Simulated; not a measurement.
# Effect of ↑↓ start, q = (0, 1/2, 1/2), 8 atoms on FeAgO2

The parent structure is FeAgO₂ (space group R-3m, No. 166; a = 3.050 Å, c = 18.564 Å (hexagonal axes); ferromagnetic).

It is then changed as follows: the moments start antiparallel in the pattern ↑↓ in a 8-atom cell (cell doubled with q = (0, 1/2, 1/2) in the reciprocal basis of the base), and the cell is relaxed again.

Calculations: plane-wave PAW DFT at the PBEsol+U (U_eff on d states: Fe 5.30 eV) level (unnamed code 420 eV), no spin-orbit coupling. k-mesh 7×11×6 (Γ-centred); smearing 0.05 eV (Fermi–Dirac), for the changed cell.

The volume per atom is still 12.46 Å³ and the space group (of the atoms, moments ignored) goes from R-3m (No. 166) to C2/m (No. 12). The shortest interatomic distance shrinks by 0.008 bohr (3.857 bohr → 3.849 bohr) and the energy decreases by 5 meV/atom. The band gap grows by 0.186 eV to 1.26 eV and the gap character (in this cell's own zone, which can be folded) comes out as direct at Γ. The magnetic state changes from ferromagnetic to antiferromagnetic (moments cancel) and the largest site moment is nearly the same (3.96 μB against 3.94 μB).

Cost of the whole job for the changed cell (relaxation, final SCF and bands): roughly 12 core-minutes.

The magnetic state is the one reached from the starting moments; the real material's order can differ, and small cells can't hold many antiferromagnetic ones. Stability against distortions was not tested. Where the two band edges lie in opposite spin channels, the gap is a spin-flip gap. The U values are a database's picks, fitted on other projectors than the ortho-atomic ones used here. Labels are those of the standard path for the cell's own space group.
